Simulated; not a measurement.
Band offsets of AlN less MgO at a (001) junction, both in the rock salt type (AlN held in this type, which need not be the stable form) on the lattice of AlN, plain interfaces, from a 6/6 superlattice relaxed at PBE. Every level ran on that geometry; hybrids on coarser meshes.

Levels used, each named beside its values: PBE (plane waves to 420 eV, PAW); HSE06 (plane waves to 420 eV, PAW). Geometries and values that name no level are of the first. Scalar-relativistic, without spin–orbit coupling; PBE gaps are too small against experiment. Its k-point mesh 8×8×1, Fermi–Dirac width 0.01 eV. HSE06 ran on meshes of its own (7×7×5, 6×6×1); its edges and gaps are taken over the mesh and over extra points off it, mostly where PBE has its edges.

```csv
level,valence offset (eV),conduction offset (eV),alignment
PBE,+2.14,+1.70,type II
"HSE06 edges, PBE line-up",…,…,…
HSE06,…,…,–
```

Fill in the missing entries.


- HSE06 edges, PBE line-up, valence offset (eV): +2.52
- HSE06 edges, PBE line-up, conduction offset (eV): +1.72
- HSE06 edges, PBE line-up, alignment: type II
- HSE06, valence offset (eV): +2.51
- HSE06, conduction offset (eV): +1.71

Against the last row, PBE's valence offset differs by -0.37 eV and its conduction offset by -0.01 eV (PBE less that row).
